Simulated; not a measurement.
We consider cubic perovskite RbCaF3 (cubic form, which distorts at low temperature), described by BLYP (plane waves, PAW).

Numerical settings: plane-wave cutoff 520 eV, 8×8×8 k mesh, Fermi–Dirac smearing 0.01 eV, scalar-relativistic PAW data made under PBE.

Equation-of-state points:

```json
[
 {"V (Å³/atom)": "17.700", "E − E_lowest (meV/atom)": "10.82", "P (GPa)": "3.25"},
 {"V (Å³/atom)": "18.076", "E − E_lowest (meV/atom)": "4.62", "P (GPa)": "2.04"},
 {"V (Å³/atom)": "18.453", "E − E_lowest (meV/atom)": "1.11", "P (GPa)": "0.96"},
 {"V (Å³/atom)": "18.830", "E − E_lowest (meV/atom)": "0.00", "P (GPa)": "0.00"},
 {"V (Å³/atom)": "19.206", "E − E_lowest (meV/atom)": "1.03", "P (GPa)": "-0.86"},
 {"V (Å³/atom)": "19.583", "E − E_lowest (meV/atom)": "3.98", "P (GPa)": "-1.63"},
 {"V (Å³/atom)": "19.959", "E − E_lowest (meV/atom)": "8.63", "P (GPa)": "-2.32"}
]
```

Fit the third-order Birch–Murnaghan equation and give B0 and B′.

V0 = 18.829 Å³/atom, B0 = 45.5 GPa, B′ = 4.6 (fit to the energies at full precision).

Note: the relaxation could not lower the start's symmetry, so the cell can be a saddle point above a distorted one; the volume lies 7 % above that of the published cell.

Computed values are for the static lattice.

The program is an electronic-structure code.
